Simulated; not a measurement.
A self-consistent single point of Mn₃Ge (Pm-3m, 4 atoms in the cell) with the unnamed code

Computed with LDA (PW92), default PAW files made with PBE (plane waves; the unnamed code).

Input as run:

Unnamed-code input:
```yaml
# Mn3Ge
crystal:
  lattice:
    - [3.64054600, 0.00000000, 0.00000000]
    - [0.00000000, 3.64054600, 0.00000000]
    - [0.00000000, 0.00000000, 3.64054600]
  atoms:
    - { symbol: Mn, position: [0.00000000, 0.50000000, 0.50000000], spin: 4.0 }
    - { symbol: Mn, position: [0.50000000, 0.00000000, 0.50000000], spin: 4.0 }
    - { symbol: Mn, position: [0.50000000, 0.50000000, 0.00000000], spin: 4.0 }
    - { symbol: Ge, position: [0.00000000, 0.00000000, 0.00000000] }
basis:
  ecutwfc: 420.0
kpoints:
  mp_grid:
    grid: [9, 9, 9]
hamiltonian:
  xc: lda
  pseudopotentials:
    kind: paw
magnetization:
  spin_polarized: true
scf:
  occupations:
    method: fermi_dirac
    width: 0.1
output:
  forces: true
  eigenvalues: true
  stress: true
```

Output, abridged:

```
WARN dft: RAYON_NUM_THREADS=1 ignored (pool sized by the plan → 1); use --threads N
Pseudopotentials: kind: paw
Pseudopotential: Mn, paw, valence charge 15
Pseudopotential: Ge, paw, valence charge 14
Crystal: 4 atoms, lattice volume = 48.250 Å³
Basis set: ecut = 420 eV, 949 PW (Γ)
Bands: 43, of which v1, the nominal top of the filled ones, is band 30 counted from 1 (29 counted from 0)
Symmetry: 48 space group operations
Space group: Pm-3m (ITA 221), of the structure as read, at distance tolerance 3.6e-5 Å
Magnetic group: BNS 221.92 (UNI 1594), of the structure as read, at distance tolerance 3.6e-5 Å
k-points: 35 of 729
PAW frozen core: Mn, regenerated for the run's functional, and the local potential with it
PAW frozen core: Ge, regenerated for the run's functional, and the local potential with it
Initial density: superposition of atomic densities (chi_scale 0.1, normalization cell)
Starting moments: Σ|m| = 12 μB on 3 of 4 sites
Initial wavefunctions: pseudopotential atomic-orbital guess
Eigensolver: davidson
Functional: x = slater, c = lda
SCF iter   1: F=—  HF=-15742.468577 eV  |F-HF|=—  |Δ(HF+E_count)|=         —  Δρ=2.52e-1 (↑2.52e-1 ↓1.49e-1)  dr2=5.06e0  dr2_m=1.74e1  M=4.899 μB ∫|m|=5.035 μB  β_m=0.30  ethr=3.10e-3  ⟨swp⟩=5.7  Hψ=10015  notcnv=0  defer=14
Mixer restart at iter 1: flushing history
all-band conjugate gradients solve this SCF's bands
preconditioner: auto → Kerker (q_TF=auto, 2.821 Å⁻¹)
spin=Collinear: Kerker preconditioning applied to the charge; magnetization (m = ρ↑ − ρ↓) channel mixes plain (no charge-response kernel on spin).
SCF iter   2: F=—  HF=-15738.467488 eV  |F-HF|=—  |Δ(HF+E_count)|=    4.00e0  Δρ=1.34e-1 (↑1.34e-1 ↓1.12e-1)  dr2=6.38e-1  dr2_m=6.56e0  M=5.324 μB ∫|m|=5.486 μB  β_m=0.50  ethr=3.10e-3  ⟨swp⟩=2.7  Hψ=5382  notcnv=0  defer=181
SCF iter   3: F=—  HF=-15739.181431 eV  |F-HF|=—  |Δ(HF+E_count)|=   7.14e-1  Δρ=4.08e-2 (↑3.53e-2 ↓4.08e-2)  dr2=2.34e-1  dr2_m=6.18e-1  M=5.236 μB ∫|m|=5.415 μB  β_m=0.63  ethr=1.08e-3  ⟨swp⟩=2.8  Hψ=4754  notcnv=0  defer=181
SCF iter   4: F=—  HF=-15739.551615 eV  |F-HF|=—  |Δ(HF+E_count)|=         —  Δρ=8.63e-3 (↑8.63e-3 ↓8.01e-3)  dr2=2.00e-1  dr2_m=5.52e-4  M=5.103 μB ∫|m|=5.299 μB  β_m=0.63  ethr=3.96e-4  ⟨swp⟩=2.5  Hψ=4864  notcnv=0  defer=158
Mixer restart at iter 4: flushing history
SCF iter   5: F=—  HF=-15739.515130 eV  |F-HF|=—  |Δ(HF+E_count)|=   3.65e-2  Δρ=5.59e-3 (↑5.59e-3 ↓4.17e-3)  dr2=2.97e-2  dr2_m=5.75e-3  M=5.020 μB ∫|m|=5.206 μB  β_m=0.69  ethr=3.39e-4  ⟨swp⟩=2.0  Hψ=4267  notcnv=0  defer=158
SCF iter   6: F=—  HF=-15739.502849 eV  |F-HF|=—  |Δ(HF+E_count)|=   1.23e-2  Δρ=1.98e-3 (↑1.61e-3 ↓1.98e-3)  dr2=1.29e-2  dr2_m=6.47e-5  M=5.036 μB ∫|m|=5.221 μB  β_m=0.73  ethr=5.03e-5  ⟨swp⟩=2.8  Hψ=5716  notcnv=0  defer=158
SCF iter   7: F=—  HF=-15739.501244 eV  |F-HF|=—  |Δ(HF+E_count)|=   1.60e-3  Δρ=2.41e-3 (↑2.41e-3 ↓1.10e-3)  dr2=3.84e-3  dr2_m=2.23e-4  M=5.009 μB ∫|m|=5.188 μB  β_m=0.87  ethr=2.19e-5  ⟨swp⟩=2.0  Hψ=4281  notcnv=0  defer=158
SCF iter   8: F=—  HF=-15739.502183 eV  |F-HF|=—  |Δ(HF+E_count)|=   9.39e-4  Δρ=2.66e-4 (↑2.66e-4 ↓1.55e-4)  dr2=5.64e-5  dr2_m=3.70e-6  M=5.022 μB ∫|m|=5.203 μB  β_m=0.81  ethr=6.50e-6  ⟨swp⟩=2.0  Hψ=3824  notcnv=0  defer=158
SCF iter   9: F=—  HF=-15739.502282 eV  |F-HF|=—  |Δ(HF+E_count)|=   9.95e-5  Δρ=1.41e-4 (↑1.41e-4 ↓7.77e-5)  dr2=1.55e-5  dr2_m=1.13e-6  M=5.023 μB ∫|m|=5.204 μB  β_m=0.71  ethr=9.56e-8  ⟨swp⟩=2.0  Hψ=4223  notcnv=0  defer=158
SCF iter  10: F=—  HF=-15739.502293 eV  |F-HF|=—  |Δ(HF+E_count)|=   1.03e-5  Δρ=6.39e-5 (↑6.39e-5 ↓3.47e-5)  dr2=4.50e-6  dr2_m=2.43e-7  M=5.024 μB ∫|m|=5.204 μB  β_m=0.85  ethr=2.63e-8  ⟨swp⟩=2.0  Hψ=4193  notcnv=0  defer=158
SCF iter  11: F=—  HF=-15739.502294 eV  |F-HF|=—  |Δ(HF+E_count)|=   1.37e-6  Δρ=1.25e-5 (↑1.25e-5 ↓5.67e-6)  dr2=7.22e-8  dr2_m=1.86e-8  M=5.024 μB ∫|m|=5.205 μB  β_m=0.93  ethr=7.62e-9  ⟨swp⟩=2.0  Hψ=3834  notcnv=0  defer=158
SCF iter  12: F=—  HF=-15739.502294 eV  |F-HF|=—  |Δ(HF+E_count)|=   1.97e-8  Δρ=5.15e-6 (↑5.15e-6 ↓4.04e-6)  dr2=4.31e-8  dr2_m=2.17e-10  M=5.024 μB ∫|m|=5.205 μB  β_m=0.96  ethr=1.22e-10  ⟨swp⟩=2.1  Hψ=4105  notcnv=0  defer=158
SCF iter  13: F=-15739.502294 eV  HF=-15739.502294 eV  |F-HF|=2.93e-8  |Δ(HF+E_count)|=   1.49e-8  Δρ=4.71e-6 (↑4.71e-6 ↓3.57e-6)  dr2=3.38e-8  dr2_m=1.78e-10  M=5.024 μB ∫|m|=5.205 μB  ethr=7.31e-11  ⟨swp⟩=7.2  Hψ=11390  notcnv=0
SCF 1 converged in 13 iterations: F = -15739.502294 eV  dr2 = 3.38e-8
WARN: an SCF from ferrimagnetic starting moments (4.00, -4.00, 4.00, 0.00 Bohr magnetons, atom by atom) was not made, by what the run has read of turns of its …
SCF converged after 13 iterations
Magnetization: 5.0239 μB (32.0119 up, 26.9881 down)
Absolute magnetization: 5.2052 μB (∫|ρ↑−ρ↓|, with the PAW one-centre terms)
Spin contamination: 0.0502 ħ² per cell (⟨S²⟩ above its minimum at these occupations)
Per-site moments (μB) at R_I (Å): [(1.6463134749125299, 1.0618800900763938), (1.6463134749125286, 1.0618800900763938), (1.64631347491253, 1.0618800900763938), (-0.06669186235377084, 1.0618800900763938)]
Free energy (F): -15739.502294 eV
Harris-Foulkes:  -15739.502294 eV  (|F-HF|=2.93e-8)
Internal energy: -15739.341734 eV  (E = F + TS)
E sigma→0 (E₀):  -15739.422014 eV
Entropy (-TS):   -0.160560 eV (-40.140 meV/atom)
Fermi energy:    17.665848 eV
--- Per-component energies (eV) ---
  E_band       = -590.597338
  E_kinetic    = 1038.465865
  E_local      = -6848.698969  (includes V_loc(G=0)·N_el)
  E_nonlocal   = 1157.920181
  E_hartree    = 2891.922073
  E_xc         = -419.139928
  E_vxc        = -507.921791  (∫ρ·V_xc dr)
  E_paw        = -5668.644154  (= ΣΔE_a)
  E_vpaw       = -1214.192721  (= ΣTr[D̂ρ^β])
  E_aug_tail   = 0.000144  (compensation charges beyond the density's cutoff)
  E_ewald      = -7894.227132
  E_core_change = 3.060185  (= ΣΔE_core)
  E_smearing   = -0.160560  (= −TS)
  E_closure    = 0.000000  (closes the sum)
  Σ components = -15739.502294   (vs F -15739.502294, Δ=0.00e0)
--- Forces (eV/Å), atoms counted from 1 ---
  atom   1  Mn     0.00000000     0.00000000     0.00000000
   [... zero for the other atoms too ...]
  max |Σ_I F_I| component: 8.47e-29 eV/Å
--- Stress (GPa, compression-positive) ---
      -14.658345       0.000000       0.000000
        0.000000     -14.658345       0.000000
       -0.000000       0.000000     -14.658345
  P = ⅓ Tr σ = -14.6583 GPa (-146.583 kbar)
  The stress holds the Pulay correction. Without it, at fixed plane waves, as pw.x and ABINIT print it: P = -14.7250 GPa
--- Band table (eV; the first three rows and the last of 70) ---
  k-point 0 ↑: bands = ["-61.4030", "-61.3025", "-61.3025", "-30.6473", "-30.6473", "-30.6473", "-30.4689", "-30.4689", "-30.4689", "-30.2609", "-30.2609", "-30.2609", "-6.6597", "-6.6597", "-6.6556", "-6.6556", "-6.6556", "5.8551", "12.6390", [...]
  k-point 1 ↑: bands = ["-61.4003", "-61.3052", "-61.3025", "-30.6412", "-30.6412", "-30.6384", "-30.4708", "-30.4708", "-30.4696", "-30.2716", "-30.2652", "-30.2652", "-6.6590", "-6.6572", "-6.6554", "-6.6551", "-6.6551", "5.9863", "12.6987", [...]
  k-point 2 ↑: bands = ["-61.3927", "-61.3127", "-61.3024", "-30.6243", "-30.6243", "-30.6132", "-30.4768", "-30.4768", "-30.4715", "-30.3015", "-30.2764", "-30.2764", "-6.6574", "-6.6551", "-6.6539", "-6.6539", "-6.6510", "6.3636", "12.5710", [...]
  k-point 34 ↓: bands = ["-59.5743", "-59.5711", "-59.5711", "-29.0442", "-28.9335", "-28.9322", "-28.9322", "-28.6077", "-28.6077", "-28.6055", "-28.5664", "-28.5664", "-6.6735", "-6.6735", "-6.6735", "-6.6448", "-6.6448", "8.7303", "13.8822", [...]
```

The run converged in 13 iterations.

The starting cell comes from a database of computed structures (which also holds hypothetical and non-ambient phases and stackings), without a prior relaxation at this level. Its lattice was rescaled by up to half a per cent. The magnetic order is the one reached from the typed start; others were not searched systematically. The program warned that, by what it read of turns of the moments, another magnetic order lies lower. With a pressure of about -15 GPa the cell is away from its equilibrium volume at this level. The unnamed code's pressure includes its estimate of the finite-basis (Pulay) stress.
